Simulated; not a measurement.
Consider Cu3N (space group Pm-3m, No. 221; a = 3.721 Å). Axes: x, y, z lie along the cube axes.

All numbers come from LDA, PAW, 420 eV (no spin-orbit coupling).

Strains are applied to the cell, with the other cell strains held at zero, and any free atomic positions relax.

One change was made to it. Results:

| quantity | base | after |
|---|---|---|
| energy relative to the base (free energy F) | 0 meV/atom | +4.4 meV/atom |
| pressure (mean of the normal stresses, compression positive) | 0.0 GPa | 2.9 GPa |

Q: Which of these changes matches the shifts?
A. uniaxial strain ε_zz = −0.60 %
B. uniaxial strain ε_zz = −1.20 %
C. uniaxial strain ε_zz = −1.80 %

A: C, uniaxial strain ε_zz = −1.80 %. For comparison, the energy relative to the base in the other runs: uniaxial strain ε_zz = −1.20 % gives +1.9 meV/atom; uniaxial strain ε_zz = −0.60 % gives +0.5 meV/atom.

No phonon test of stability was made. All final runs are without spin polarisation.
